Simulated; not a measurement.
Consider SnSe in the rock salt structure (space group Fm-3m, No. 225; a = 6.019 Å).

Method: r2SCAN (PAW, spin-orbit coupling left out), earlier PAW set.

One thing is altered: hole doping at 5.0×10^21 cm⁻³ (0.273 per cell), with a uniform compensating background at fixed cell and a 300 K Fermi–Dirac width.

**Question.** What does the calculation give for the Fermi level from band edge after the change?

**Answer.** The Fermi level relative to the doped band's edge (positive inside the band; to 0.05 eV) comes out as +0.85 eV.

Charged cell with a jellium background: band edges are those of the host's band count, energies are not comparable with the neutral cell, and many-body gap narrowing is missing. Stability against distortions was not tested.
